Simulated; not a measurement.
## Tm: thickness series

The parent structure is Tm in the hcp (Mg type) structure (space group P6_3/mmc, No. 194; a = 3.668 Å, c = 5.969 Å; ferromagnetic). Axes: x lies along a and z along c of the hexagonal cell.

Free-standing slabs (1 atom(s) a layer) normal to the z axis with 15 Å of vacuum; in-plane cell held at bulk.

Level of theory: PBE, no spin-orbit coupling.

Notes on the quantities. excess energy per area of both faces: slab less bulk energy over the cell's area: twice a surface energy; uncertain by up to 0.08 J/m²; layer's space group: with vacuum.

```json
[
 {"variant": "base", "largest site moment": "1.18 μB", "excess energy per area of both faces": "–", "shortest interatomic distance": "6.916 bohr", "thickness between the outermost nuclei": "–", "layer's space group": "–"},
 {"variant": "1 layer", "largest site moment": "1.08 μB", "excess energy per area of both faces": "–", "shortest interatomic distance": "6.932 bohr", "thickness between the outermost nuclei": "–", "layer's space group": "P6/mmm (No. 191)"},
 {"variant": "2 layers", "largest site moment": "1.11 μB", "excess energy per area of both faces": "?", "shortest interatomic distance": "6.708 bohr", "thickness between the outermost nuclei": "2.85 Å", "layer's space group": "P-3m1 (No. 164)"},
 {"variant": "3 layers", "largest site moment": "1.11 μB", "excess energy per area of both faces": "1.27 J/m²", "shortest interatomic distance": "6.797 bohr", "thickness between the outermost nuclei": "5.81 Å", "layer's space group": "P-6m2 (No. 187)"},
 {"variant": "4 layers", "largest site moment": "?", "excess energy per area of both faces": "1.27 J/m²", "shortest interatomic distance": "6.805 bohr", "thickness between the outermost nuclei": "8.80 Å", "layer's space group": "P-3m1 (No. 164)"},
 {"variant": "5 layers", "largest site moment": "?", "excess energy per area of both faces": "1.3 J/m²", "shortest interatomic distance": "6.810 bohr", "thickness between the outermost nuclei": "11.78 Å", "layer's space group": "P-6m2 (No. 187)"},
 {"variant": "6 layers", "largest site moment": "1.14 μB", "excess energy per area of both faces": "1.3 J/m²", "shortest interatomic distance": "6.812 bohr", "thickness between the outermost nuclei": "14.76 Å", "layer's space group": "P-3m1 (No. 164)"}
]
```

**Question.** What belongs in the blanks?

**Answer.** 
- 2 layers, excess energy per area of both faces: 1.24 J/m²
- 4 layers, largest site moment: 1.12 μB
- 5 layers, largest site moment: 1.13 μB

The magnetic state is the one reached from the starting moments; the real material's order can differ, and small cells can't hold many antiferromagnetic ones. Open 4f shells without U are poorly described: site moments near 1 μB point to a nearly divalent 4f¹³ state, whereas real Tm metal is trivalent (4f¹², spin moment near 2 μB) and has a smaller cell. The moments and excess energies belong to this PBE state. Slab and bulk use different k-meshes, which limits the precision of the excess energy. Whether these cells are dynamically stable was not tested.
